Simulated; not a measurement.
## SnTe (model structure, started from the wurtzite type, P6₃mc, No. 186, 4 atoms in the cell): cohesive energy by level of theory

No measured value is used here.

```
level (code)           value (eV/atom)  cell (Å³/atom)
---------------------  ---------------  --------------
PBE                      2.97           41.47
PBE-D3(BJ)               3.27           41.72
r²SCAN                      …           40.88
r²SCAN+rVV10             3.07           39.78
```

What belongs in the gaps?


- r²SCAN, value (eV/atom): 2.88

Free atoms are spin-polarised, in the lowest state found; at levels without +SOC their spin–orbit coupling is left out.  Density-functional levels without +SOC have no spin–orbit coupling, which shifts binding energies of heavy elements. Each level is taken at its own relaxed cell; at every level the Sn–Te layers end nearly flat, far from tetrahedral wurtzite. With PBE-D3(BJ), an interatomic distance lies near a switch of the dispersion term, which can move the cell. Cutoffs differ between the levels. The program's density-functional and Hartree–Fock values are scalar-relativistic unless marked +SOC, with PAW data made under PBE.

A model structure was made by putting elements into a prototype or built by hand; it is no filed structure, need not be a known phase, and can be a saddle point held by its symmetry.
